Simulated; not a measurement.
**Ge–O bond length (Å)**

A. GeO2 (quartz type, P3₂21)
B. GeO2 (rutile, P4₂/mnm)

Computed with an electronic-structure code (plane waves, PAW), its PAW set soft_1. Each column's cells are at rest at that level. The structures are the rest points that the relaxations reached, not proven lowest. Atoms count as bonded under 1.18 times the sum of their covalent radii (1.35 for H and a metal); two metal atoms count in their first shell alone, and not where both have two or more other neighbours. Mean, with the range where bonds differ.

```csv
system,PBE,r2SCAN (own geometry)
A,1.770 (1.768 to 1.772),[?]
B,1.916 (1.900 to 1.949),1.888 (1.878 to 1.910)
```

Question: Complete the blanks.

Answer: 
- A, r2SCAN (own geometry): 1.745 (1.742 to 1.749)

The program is a quantum-chemistry and plane-wave code.
